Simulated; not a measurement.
Start of a relaxation of hcp Ru (1 0 0) on Si0.5Ge0.5, ordered in pairs of (001) planes (0 0 1), C on 1 of 3 substrate sites at each interface (film strained to the substrate, started from cuts of the bulks and a machine-learned relaxation; slabs C2Ge16Si12 and Ru32, which can lie off the formulas), prepared with a machine-learned potential:

```xyz
62
Lattice="5.6011 0.0000 -0.0327 2.8121 8.4016 0.0772 2.4024 2.3928 22.3767" Properties=species:S:1:pos:R:3 pbc="T T T"
C      9.6734     8.7625    -0.9091
Ge     4.0593     3.5127     0.0864
Ge     6.8625     7.5518     0.3219
Ge     3.7682     1.1738     1.9554
Ge     6.6279     3.4643     0.8467
Ge     3.9366     6.7328     1.5856
Ge     7.9811     8.1035     5.6587
Ge     2.5252     2.5984     5.6490
Ge     5.1470     5.3347     5.5944
Ge     3.8815     1.1238     7.1491
Ge     6.6613     3.9895     7.0696
Ge     3.8016     6.7405     7.1918
Ge     8.0760     8.0848    11.4081
Ge     2.9462     2.2378    10.9629
Ge     4.7428     5.5233    11.3836
C      4.5564     1.5020    12.0492
Ge     7.8472     4.2318    12.8260
Ge     5.1426     8.0771    12.9757
Si     5.1243     8.1040     3.1640
Si     5.3897     2.6536     2.9150
Si     2.2785     5.2425     2.6360
Si     1.0153     1.1915     4.3583
Si     3.7851     3.9961     4.0592
Si     6.6333     6.6128     4.1828
Si     5.2894     8.0602     8.6015
Si     5.3712     2.5389     8.5135
Si     2.3513     5.3628     8.6222
Si     1.1371     1.0514     9.8582
Si     3.9237     3.9996     9.7300
Si     6.5612     6.6849    10.0778
Ru     6.5620     3.5845    14.8945
Ru     3.8299     4.0367    14.9034
Ru     9.4028     7.9479    15.2806
Ru     6.7162     8.0164    14.8693
Ru     6.0230     5.7789    13.3481
Ru     3.1991     6.5072    13.1502
Ru     8.8112     9.7024    13.3562
Ru     5.9792    10.3603    13.4697
Ru     5.1585     3.7813    17.3936
Ru     7.9410     3.7404    17.2340
Ru     7.8752     7.9955    17.4084
Ru     5.1852     7.9341    17.5243
Ru     5.2489     5.8909    15.8165
Ru     7.8523     5.8449    15.6698
Ru     7.8339    10.1523    15.8453
Ru     5.1574    10.0143    15.9060
Ru     3.6522     3.7878    19.6739
Ru     6.6053     3.7450    19.7692
Ru     6.5883     7.9295    19.8683
Ru     9.2711     7.9406    19.7624
Ru     3.6967     5.9132    18.0274
Ru     6.6379     5.8135    18.1879
Ru     6.5261    10.0527    18.2372
Ru     9.3383    10.0830    18.1729
Ru     7.7479     3.6943    22.3719
Ru     4.8921     3.9813    22.3054
Ru     4.7919     7.7196    22.4921
Ru     7.6743     8.0561    22.3025
Ru     8.1105     5.8556    20.6324
Ru     5.1675     5.8731    20.3542
Ru     5.1967     9.9086    20.7317
Ru     7.9745    10.1603    20.5795
```

Calculation: PBE (plane waves to 420 eV, PAW). Spin–orbit coupling is left out; the runs are not spin-polarised. Its k-point mesh 5×3×1, Fermi–Dirac width 0.05 eV.

Held fixed: cell quantities a, b, gamma; free forces relaxed under 0.04 eV/Å.

Task: What does it relax into, and how much energy is released?

Result: The energy falls by 3.413 eV, and the end has space group P1.

```xyz
62
Lattice="5.6012 -0.0003 -0.0082 2.8121 8.4016 0.0798 2.4991 2.3688 22.2091" Properties=species:S:1:pos:R:3 pbc="T T T"
C      9.4936     8.9614    -0.7875
Ge     4.0241     3.6883     0.1332
Ge     6.7717     7.7134     0.3756
Ge     3.4218     1.2070     2.0122
Ge     6.7587     3.6832     0.5738
Ge     4.2652     6.4350     1.7026
Ge     8.1249     7.8315     5.7092
Ge     2.6081     2.3547     5.5402
Ge     5.3129     4.9824     5.6048
Ge     3.9118     0.8782     7.0286
Ge     6.7728     3.6381     7.1047
Ge     3.9522     6.3987     7.1214
Ge     8.2277     7.6426    11.4024
Ge     2.4611     2.1284    11.0349
Ge     5.0942     5.1772    11.3630
C      5.0728     0.9639    12.2899
Ge     7.8713     4.0780    12.7669
Ge     5.0937     8.1651    12.9306
Si     5.2793     7.8106     3.3114
Si     5.5215     2.2759     2.7110
Si     2.3378     4.9582     2.6508
Si     1.0746     0.9294     4.3260
Si     3.9878     3.7052     3.9484
Si     6.8181     6.3467     4.2861
Si     5.3740     7.8154     8.4619
Si     5.3630     2.1831     8.4634
Si     2.5262     5.0533     8.5790
Si     1.0896     0.6466     9.7160
Si     3.9889     3.6050     9.8306
Si     6.6555     6.4332     9.9088
Ru     6.4499     3.9890    14.9075
Ru     3.7219     3.9629    14.8894
Ru     9.2675     8.2011    14.9828
Ru     6.5258     8.1904    15.0108
Ru     6.5271     6.0998    13.2982
Ru     3.6839     6.1344    13.1864
Ru     9.2598    10.3001    13.3208
Ru     6.4830    10.2285    13.2924
Ru     5.1004     3.9748    17.2123
Ru     7.8980     3.9631    17.1790
Ru     7.8937     8.1622    17.2879
Ru     5.0914     8.1638    17.2293
Ru     5.1005     6.0840    15.6029
Ru     7.8859     6.0836    15.6317
Ru     7.9152    10.2826    15.7302
Ru     5.0829    10.2994    15.7064
Ru     3.7298     3.9407    19.5020
Ru     6.4542     3.9505    19.5544
Ru     6.5238     8.1494    19.6408
Ru     9.2959     8.1285    19.6341
Ru     3.7032     6.0700    17.9892
Ru     6.5017     6.0624    18.0180
Ru     6.4880    10.2363    18.0391
Ru     9.3183    10.2560    18.0847
Ru     7.8707     3.9988    22.5157
Ru     5.0732     4.0028    21.9594
Ru     5.0379     8.0215    22.3885
Ru     7.8936     8.0596    21.9360
Ru     7.9318     5.9893    20.2724
Ru     5.0713     6.0660    20.2862
Ru     5.0784    10.2517    20.4742
Ru     7.9112    10.2301    20.3796
```
